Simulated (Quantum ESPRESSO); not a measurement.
Convergence test for Mo2WS6 (P-6m2, 9 atoms in the cell)

Mo2WS6 is modelled in the hexagonal space group P-6m2 (No. 187), Pearson symbol hP9. Conventional cell: a = b = 3.1841 Å, c = 28.3623 Å, α = β = 90.00°, γ = 120.00°. Mo on 2h is coordinated by 6 S at 2.405 Å (trigonal prismatic). W on 1e is coordinated by 6 S at 2.411 Å (trigonal prismatic). S1 on 2h is surrounded by 3 W at 2.411 Å (trigonal pyramidal). S2 on 2i is surrounded by 3 Mo at 2.405 Å (trigonal pyramidal). S3 on 2i is surrounded by 3 Mo at 2.406 Å (trigonal pyramidal). (Neighbours: up to the widest gap in distance over summed covalent radii, below 1.35, at either atom; cation-cation and far metal-metal contacts left out.)

Level of theory: PBEsol, PseudoDojo standard norm-conserving (PBESOL) pseudopotentials (plane waves; Quantum ESPRESSO 7.5).

The cell holds a slab of three layers (WS2 between two MoS2) with a wide vacuum gap along c, not a bulk crystal, so the pressure is averaged over slab and vacuum and depends on the height of the cell. The starting cell comes from a database of computed structures (which also holds hypothetical and non-ambient phases and stackings), without a prior relaxation at this level. Spin-orbit coupling is off.

Held fixed: ecutwfc = 80 Ry; occupations = smearing; smearing = gauss; degauss = 0.0036749 Ry; potentials = {Mo: Mo.upf, W: W.upf, S: S.upf}; K_POINTS = automatic 5 5 1 0 0 0.

ΔF is the free energy per atom less that of the last row (7.3e-14 Ry).

| conv_thr | ΔF (meV/atom) | pressure (GPa) | largest force (eV/Å) | gap on the mesh (eV) | iterations |
|---|---|---|---|---|---|
| 0.0073 Ry | 3.9 | -3.66 | 0.119 | 1.434 | 7 |
| 0.00073 Ry | 0.81 | -2.01 | 0.123 | 1.437 | 10 |
| 7.3e-05 Ry | 0.06 | -1.92 | 0.138 | 1.368 | 14 |
| 7.3e-06 Ry | 0.01 | -2.09 | 0.131 | 1.375 | 16 |
| 7.3e-07 Ry | 0.00 | -2.06 | 0.131 | 1.373 | 17 |
| 7.3e-08 Ry | 0.00 | -2.05 | 0.131 | 1.373 | 20 |
| 7.3e-10 Ry | 0.00 | -2.05 | 0.131 | 1.373 | 23 |
| 1e-10 Ry | 0.00 | -2.05 | 0.131 | 1.373 | 23 |
| 7.3e-12 Ry | 0.00 | -2.05 | 0.131 | 1.373 | 25 |
| 7.3e-14 Ry | 0.00 | -2.05 | 0.131 | 1.373 | 26 |

Gap on the mesh within 0.02 eV of the last row: from conv_thr = 7.3e-05 Ry on; the one before it is off by 0.064 eV. The value it settles on is 1.373 eV at this level of theory and with the other settings as held.

Pressure within 0.2 GPa of the last row: from conv_thr = 0.00073 Ry on; the one before it is off by 1.6 GPa. The value it settles on is -2.0 GPa at this level of theory and with the other settings as held.

The gap is read on the k-point mesh of the run and can differ from the gap over the whole zone at this level.
